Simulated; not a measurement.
```yaml
crystal:
  lattice:
    - [3.53146, 0.00000, 0.00000]
    - [-1.76573, 3.05834, 0.00000]
    - [0.00000, 0.00000, 5.74602]
  atoms:
    - { symbol: In, position: [0.66667, 0.33333, 0.50134] }
    - { symbol: In, position: [0.33333, 0.66667, 0.00134] }
    - { symbol: N, position: [0.66667, 0.33333, 0.87866] }
    - { symbol: N, position: [0.33333, 0.66667, 0.37866] }
```

These are PBEsol, rigid bands (plane waves, PAW, scalar-relativistic) values and carry that method's errors. Condition of this run: uniaxial stress zz = -1 GPa (compression positive) (the target of the relaxation). How the cell was made: cell and atoms relaxed with PBEsol, then loaded as said.

Q: Is this a good metal at this level?

A: No. No gap shows, but r2SCAN opens one on the same cell, so the missing gap may be the functional's error (that test had no spin-orbit coupling). N(E_F) = 0.0081 states/eV a cell at 300 K and the Drude plasma energy along the best axis is 0.22 eV, far more than ten times under that of a simple or noble metal.

Spin-orbit coupling is left out; it can open or close a small gap.
